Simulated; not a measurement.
Base system: MgSe in the rock salt structure (space group Fm-3m, No. 225; a = 5.472 Å). Axes: x, y, z lie along the cube axes.

Calculations: r2SCAN/PAW, no spin-orbit coupling.

Modification: every lattice vector is stretched by 2.47 %; the atoms relax in the strained cell.

Q: Predict the stress tensor and what it implies for the stiffness.

A: Stress of the strained cell less that of the base (GPa, compression positive):
```
  -4.17    0.00    0.00
   0.00   -4.17    0.00
   0.00    0.00   -4.17
```

Then B = −ΔP/(ΔV/V₀) with ΔV/V₀ = 0.0759 gives secant stiffness values (nonlinear terms included at this strain): B ≈ 55 GPa.

As a check, the harmonic strain energy −½ V₀ Δσ:ε is 20 meV/atom; the computed energy rise is 22 meV/atom.

No phonon test of stability was made.
